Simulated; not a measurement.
FeRh, thickness series

Take FeRh in the CsCl type structure (space group Pm-3m, No. 221; a = 2.9655 Å; ferromagnetic) as the base. Axes: x, y, z lie along the cube axes.

Free-standing slabs (2 atom(s) a layer) normal to [110] with 15 Å of vacuum; in-plane cell held at bulk.

Calculations: unnamed code, PBEsol, PAW, cutoff 420 eV, scalar-relativistic without spin-orbit coupling.

Notes on the quantities. layer's space group: with vacuum; excess energy per area of both faces: slab less bulk energy over the cell's area: twice a surface energy; uncertain by up to 0.2 J/m².

```json
[
 {"change": "base", "layer's space group": "–", "largest site moment": "3.16 μB", "excess energy per area of both faces": "–", "thickness between the outermost nuclei": "–"},
 {"change": "1 layer", "layer's space group": "Pmmm (No. 47)", "largest site moment": "[?]", "excess energy per area of both faces": "–", "thickness between the outermost nuclei": "–"},
 {"change": "2 layers", "layer's space group": "Pmma (No. 51)", "largest site moment": "3.20 μB", "excess energy per area of both faces": "[?]", "thickness between the outermost nuclei": "2.13 Å"},
 {"change": "3 layers", "layer's space group": "Pmmm (No. 47)", "largest site moment": "3.21 μB", "excess energy per area of both faces": "4.5 J/m²", "thickness between the outermost nuclei": "4.26 Å"},
 {"change": "5 layers", "layer's space group": "Pmmm (No. 47)", "largest site moment": "3.21 μB", "excess energy per area of both faces": "4.5 J/m²", "thickness between the outermost nuclei": "8.48 Å"},
 {"change": "6 layers", "layer's space group": "Pmma (No. 51)", "largest site moment": "3.21 μB", "excess energy per area of both faces": "4.5 J/m²", "thickness between the outermost nuclei": "10.58 Å"},
 {"change": "7 layers", "layer's space group": "Pmmm (No. 47)", "largest site moment": "3.21 μB", "excess energy per area of both faces": "4.5 J/m²", "thickness between the outermost nuclei": "12.67 Å"}
]
```

### Question
Fill in the withheld entries from the trend.

### Answer

- 1 layer, largest site moment: 3.28 μB
- 2 layers, excess energy per area of both faces: 4.43 J/m²

The magnetic state is the one reached from the starting moments; the real material's order can differ, and small cells can't hold many antiferromagnetic ones. Slab and bulk use different k-meshes, which limits the precision of the excess energy. Whether these cells are dynamically stable was not tested.
